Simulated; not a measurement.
The reference is LiOsO3 (space group R3c, No. 161).

```xyz
10
Lattice="2.5148 1.4519 4.4063 -2.5148 1.4519 4.4063 0.0000 -2.9039 4.4063" Properties=species:S:1:pos:R:3 pbc="T T T"
Li     0.0000     0.0000     9.4518
Li     0.0000     0.0000     2.8423
Os     0.0000     0.0000     6.6098
Os     0.0000     0.0000     0.0002
O      0.6538    -1.4662     5.5394
O      0.9429     1.2993     5.5394
O     -1.5967     0.1669     5.5394
O     -0.9181    -1.2850     7.7426
O      1.5719    -0.1526     7.7426
O     -0.6538     1.4376     7.7426
```

The values are results of an electronic-structure code, PBEsol, PAW, cutoff 420 eV, no SOC, not measurements.

One change was made to it. Results:

The density increases by 0.07 g/cm³ (8.43 g/cm³ → 8.51 g/cm³); the shortest interatomic distance drops by 0.010 Å to 1.915 Å; the c/a ratio goes up by 0.003, from 2.628 to 2.631.

Problem. Name the change that was made.
A) P = 1.5 GPa
B) P = 7.5 GPa
C) P = 5 GPa

Solution. A, P = 1.5 GPa. For comparison, the density in the other runs: P = 7.5 GPa gives 8.79 g/cm³; P = 5 GPa gives 8.67 g/cm³.

Relaxations can't break the symmetry they start with, and stability was not tested. Starting moments died away in a run here; a magnetic solution may still exist. No Hubbard U is applied, and the spin state is the run's own (LiOsO3 without spin polarisation). The runs give a metal, and in experiment too LiOsO3 is a polar metal.
